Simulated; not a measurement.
Consider Sr vacancy in SrMoO4 (C2/c), charge state -2. Calculation: PBE, PAW (plane waves to 420 eV).

96-site cell at the relaxed PBE lattice, the Γ point alone, smearing 0.01 eV, spin-restricted, no finite-size correction. Energies are static. The charge state is imposed; whether it is stable for some Fermi level was not computed. Forms of the defect that were not tried may lie lower.

Barriers: single points on a 2×2×2 k-point mesh shifted by half a step at the bands' geometries.

Relaxed starting cell (atoms counted from 1):

```xyz
95
Lattice="15.4506 0.0000 -0.0778 0.0000 12.1935 0.0000 -7.6843 0.0000 7.7657" Properties=species:S:1:pos:R:3 pbc="T T T"
Sr    -6.7240    10.6517     6.7946
Sr     4.8436    10.6687     2.8736
Sr     1.0019    10.6864     6.7557
Sr     2.9000     7.6358     0.9421
Sr    -1.0011     7.6959     4.7783
Sr    10.6886     7.6958     0.9675
Sr     6.7877     7.6356     4.8046
Mo     1.0135    10.6590     2.8708
Mo    -2.8393    10.6797     6.8076
Mo     8.6743    10.6595     2.8752
Mo     4.8429    10.6797     6.7048
Mo    -0.9117     7.5508     0.9414
Mo    -4.8517     7.5508     4.8831
Mo     6.7562     7.6018     0.9106
Mo     2.9313     7.6016     4.8359
O      5.3279     8.5866     1.3272
O      1.5076     8.5777     5.2532
O     13.1123     8.4989     1.2072
O      9.1718     8.5512     5.2245
O      2.4824     9.7200     2.4434
O     -1.4033     9.7047     6.3527
O      9.9748     9.5584     2.4903
O      6.3021     9.7066     6.3274
O      0.5155     8.5510     0.5221
O     -3.4251     8.4989     4.5395
O      8.1799     8.5777     0.4931
O      4.3597     8.5864     4.4198
O     -0.2868     9.5575     3.2556
O     -4.2984     9.7068     7.1857
O      7.2055     9.7206     3.3034
O      3.4070     9.7045     7.1597
O      2.5263     6.6285     3.3907
O     -1.3569     6.6280     7.2436
O     10.2234     6.5921     3.3339
O      6.4583     6.5530     7.1874
O      5.2726    11.6185     0.5110
O      1.3916    11.6312     4.3306
O     12.9122    11.7806     0.2398
O      9.1296    11.6342     4.3115
O     -0.5361     6.5917     2.4124
O     -4.4555     6.5529     6.3249
O      7.1614     6.6286     2.3557
O      3.3601     6.6276     6.2686
O      0.5584    11.6338     1.4344
O     -3.2249    11.7803     5.5066
O      8.2959    11.6313     1.4154
O      4.4153    11.6183     5.2355
Sr     0.9741     4.5785     2.9092
Sr    -2.8777     4.5652     6.7686
Sr     8.7126     4.5791     2.8364
Sr     4.8814     4.5654     6.7437
Sr    -1.0157     1.4479     1.0327
Sr    -4.7475     1.4481     4.7917
Sr     6.7738     1.5089     0.9287
Sr     2.9143     1.5081     4.8173
Mo    -2.8820     4.5716     2.9123
Mo    -6.7236     4.5541     6.7950
Mo     4.8435     4.5717     2.8730
Mo     1.0014     4.5889     6.7558
Mo     2.8812     1.5417     0.9592
Mo    -0.9111     1.5929     4.8826
Mo    10.5973     1.5937     0.8629
Mo     6.8072     1.5423     4.7864
O      1.4490     2.5162     1.3881
O     -2.3819     2.5528     5.2570
O      9.1557     2.5920     1.2582
O      5.3624     2.5160     5.1911
O     -1.4471     3.5922     2.5083
O     -5.3013     3.5569     6.3951
O      6.2747     3.5915     2.4593
O      2.4501     3.6223     6.3514
O      4.3262     2.5150     0.5544
O      0.5308     2.5905     4.4867
O     12.0685     2.5528     0.4881
O      8.2398     2.5163     4.3574
O      3.4126     3.5910     3.2866
O     -0.4478     3.6223     7.1594
O     11.1337     3.5920     3.2379
O      7.3048     3.5570     7.1175
O     -1.2543     0.6446     3.4560
O     -5.2208     0.5659     7.3012
O      6.3901     0.5577     3.3581
O      2.4944     0.5931     7.2013
O      1.3647     5.5211     0.4778
O     -2.4781     5.5511     4.3470
O      9.0856     5.5859     0.4124
O      5.2569     5.5520     4.3041
O      3.2975     0.5573     2.3878
O     -0.4922     0.5930     6.3102
O     10.9399     0.6460     2.2900
O      7.2241     0.5665     6.2104
O      4.4302     5.5520     1.4417
O      0.6018     5.5861     5.3336
O     12.1647     5.5514     1.4000
O      8.3222     5.5205     5.2685
```
Cell charge -2.

End state 1 differs by these moves (Å; atoms that move under 0.15 Å are left out):

```
atom  element     Δx     Δy     Δz
----  -------  -----  -----  -----
18          O  -0.05   0.11   0.09
20          O  -0.03  -0.11   0.10
22          O   0.19   0.13  -0.08
25          O   0.05   0.14  -0.09
28          O  -0.17   0.09   0.06
38          O  -0.05  -0.23   0.11
44          O   0.11  -0.08   0.08
45          O  -0.07  -0.15  -0.15
52         Sr  -1.81  -2.89   1.82
64          O   0.19   0.13  -0.08
66          O  -0.03  -0.11   0.10
68          O  -0.05   0.11   0.09
74          O  -0.17   0.09   0.06
79          O   0.05   0.14  -0.09
80          O  -0.05  -0.22   0.11
90          O   0.11  -0.08   0.08
91          O  -0.07  -0.15  -0.15
```

Estimate the forward and backward barriers to end state 1 that PBE, PAW returns for this input.

forward 1.67 eV, backward 1.67 eV; at the saddle point atom 52 has neighbours 2 O at 2.27, O at 2.51, O at 2.53 Å. The check of the saddle point's order was inconclusive, and it lies on a symmetry element of the cell, where a band can be held.

End state 2 differs by these moves (Å; atoms that move under 0.15 Å are left out):

| atom | element | Δx | Δy | Δz |
|---|---|---|---|---|
| 5 | Sr | -1.82 | 2.89 | -1.81 |
| 17 | O | 0.15 | 0.15 | -0.07 |
| 18 | O | -0.08 | 0.08 | 0.11 |
| 21 | O | -0.08 | 0.08 | 0.11 |
| 22 | O | 0.15 | 0.15 | -0.07 |
| 25 | O | -0.11 | 0.22 | -0.05 |
| 28 | O | -0.11 | 0.23 | -0.05 |
| 33 | O | 0.07 | -0.13 | 0.19 |
| 35 | O | -0.10 | 0.11 | -0.03 |
| 36 | O | -0.10 | 0.11 | -0.03 |
| 38 | O | 0.07 | -0.13 | 0.19 |
| 40 | O | -0.06 | -0.09 | -0.17 |
| 45 | O | -0.06 | -0.09 | -0.17 |
| 85 | O | -0.09 | -0.11 | -0.05 |
| 90 | O | 0.09 | -0.14 | 0.05 |
| 93 | O | 0.09 | -0.14 | 0.05 |

Give the forward and backward barriers to end state 2 at the level PBE, PAW.

forward 1.67 eV, backward 1.67 eV; at the saddle point atom 5 has neighbours 2 O at 2.27, O at 2.52, O at 2.53 Å. The check of the saddle point's order was inconclusive, and it lies on a symmetry element of the cell, where a band can be held.
